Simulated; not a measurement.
Start from GaSe in the beta-GaS type structure (space group P6_3/mmc, No. 194; a = 3.769 Å, c = 15.964 Å; layered, stacked along the Cartesian z axis). Axes: x lies along a and z along c of the hexagonal cell.

Computed with PBE-D3(BJ), scalar-relativistic without spin-orbit coupling, earlier PAW set.

Strains are applied to the cell and any free atomic positions relax; under biaxial strain the out-of-plane vector relaxes too; under stress the whole cell relaxes.

One change was made to it. Results:

The band gap grows by 0.21 eV to 1.08 eV; the gap character goes from direct at Γ to indirect, Γ → S.

Name the change that was made.
A. biaxial strain +0.69 %, plane normal [001], relaxed out of plane
B. uniaxial strain ε_yy = +5.94 %
C. uniaxial stress, 5 GPa compression along x
D. biaxial strain +0.48 %, plane normal [001], relaxed out of plane
E. uniaxial strain ε_yy = +4.11 %

C, uniaxial stress, 5 GPa compression along x. For comparison, the band gap in the other runs: uniaxial strain ε_yy = +4.11 % gives 0.47 eV; biaxial strain +0.48 %, plane normal [001], relaxed out of plane gives 0.76 eV; biaxial strain +0.69 %, plane normal [001], relaxed out of plane gives 0.71 eV; uniaxial strain ε_yy = +5.94 % gives 0.31 eV.

Beyond what the load breaks, stability against distortions was not tested. Labels are those of the standard path for the cell's own space group.
